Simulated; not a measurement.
Input and output of a self-consistent single point for a (100) slab of HfB2 (cut from a parent of space group no. 191; 9 atoms in the cell) (unnamed code).

Method of the run: PBE, PAW files (plane waves; the unnamed code).

```xyz
9
Lattice="3.1494 0.0000 0.0000 0.0000 3.4904 0.0000 0.0000 0.0000 21.2733" Properties=species:S:1:pos:R:3 pbc="T T T"
Hf     0.7874     0.0000     7.9092
B      2.3621     1.7452     7.0000
B      2.3621     1.7452     8.8183
Hf     2.3621     0.0000    10.6367
B      0.7874     1.7452     9.7275
B      0.7874     1.7452    11.5458
Hf     0.7874     0.0000    13.3641
B      2.3621     1.7452    12.4550
B      2.3621     1.7452    14.2733
```

Reference input (self-consistent single point, DFT, PBE, plane waves, PAW files): basis.ecutwfc = 420 eV; kpoints.mp_grid.grid = 10 9 1; hamiltonian.xc = pbe; hamiltonian.pseudopotentials = {kind: paw} (the program's default PAW files); scf.occupations.method = gaussian; scf.occupations.width = 0.1 eV. This run's input differs from it in these lines:

Unnamed-code input:
```diff
@@ -17,3 +17,3 @@
 basis:
-  ecutwfc: 420.0
+  ecutwfc: 295.0
 kpoints:
```

The program printed (abridged):

```
SCF iter   1: F=—  HF=-48109.076866 eV  |F-HF|=—  |Δ(HF+E_count)|=         —  Δρ=4.97e-2  dr2=1.93e1  ethr=3.10e-3  ⟨swp⟩=7.8  Hψ=8096  notcnv=0  defer=9
all-band conjugate gradients solve this SCF's bands
preconditioner: auto → LDOS
SCF iter   2: F=—  HF=-48105.707961 eV  |F-HF|=—  |Δ(HF+E_count)|=    3.37e0  Δρ=3.53e-2  dr2=6.17e0  ethr=3.10e-3  ⟨swp⟩=4.0  Hψ=4208  notcnv=0  defer=113
   [... lines left out ...]
SCF iter   6: F=—  HF=-48104.401819 eV  |F-HF|=—  |Δ(HF+E_count)|=   2.52e-5  Δρ=2.16e-4  dr2=2.47e-4  ethr=1.55e-6  ⟨swp⟩=2.7  Hψ=3673  notcnv=0  defer=108
SCF iter   7: F=—  HF=-48104.401823 eV  |F-HF|=—  |Δ(HF+E_count)|=   4.54e-6  Δρ=5.70e-5  dr2=9.53e-6  ethr=2.57e-7  ⟨swp⟩=2.3  Hψ=2937  notcnv=0  defer=108
SCF iter   8: F=—  HF=-48104.401697 eV  |F-HF|=—  |Δ(HF+E_count)|=   1.26e-4  Δρ=1.41e-5  dr2=5.04e-7  ethr=9.93e-9  ⟨swp⟩=2.9  Hψ=3616  notcnv=0  defer=108
SCF iter   9: F=-48104.401698 eV  HF=-48104.401698 eV  |F-HF|=9.17e-9  |Δ(HF+E_count)|=   8.59e-7  Δρ=3.66e-6  dr2=2.70e-8  ethr=1.04e-10  ⟨swp⟩=18.2  Hψ=10471  notcnv=0
SCF 1 converged in 9 iterations: F = -48104.401698 eV  dr2 = 2.70e-8
Free energy (F): -48104.401698 eV
Internal energy: -48104.383555 eV  (E = F + TS)
E sigma→0 (E₀):  -48104.392627 eV
Entropy (-TS):   -0.018143 eV (-2.016 meV/atom)
Fermi energy:    3.936217 eV
--- Forces (eV/Å), atoms counted from 1 ---
  atom   1  Hf     0.00000000     0.00000000    -1.83818178
  atom   2  B      0.00000000     0.00000000     1.53022116
  atom   3  B      0.00000000     0.00000000    -0.13840049
  atom   4  Hf     0.00000000     0.00000000     0.00000000
  atom   5  B      0.00000000     0.00000000     0.00090209
  atom   6  B      0.00000000     0.00000000    -0.00090209
  atom   7  Hf     0.00000000     0.00000000     1.83818178
  atom   8  B      0.00000000     0.00000000     0.13840049
  atom   9  B      0.00000000     0.00000000    -1.53022116
--- Stress (GPa, compression-positive) ---
       -3.347399       0.000000       0.000000
        0.000000      -4.056415       0.000000
        0.000000       0.000000      -0.366484
  P = ⅓ Tr σ = -2.5901 GPa (-25.901 kbar)
  The stress holds the Pulay correction. Without it, at fixed plane waves, as pw.x and ABINIT print it: P = -6.0396 GPa
```

The run converged in 9 iterations. Against the reference run the free energy goes up by 71.2 meV/atom and the largest force goes from 1.785 to 1.838 eV/Å.

The starting cell has typed, rounded lattice constants, without a prior relaxation at this level. The slab is cut from that crystal, and its faces are unrelaxed. Its lattice was rescaled by up to half a per cent. Spin-orbit coupling is off. Spin polarisation is off, though cut faces can carry moments; the slab shows no gap. Forces in this geometry exceed 1 eV/Å. The cutoff lies below the one recommended for these files.
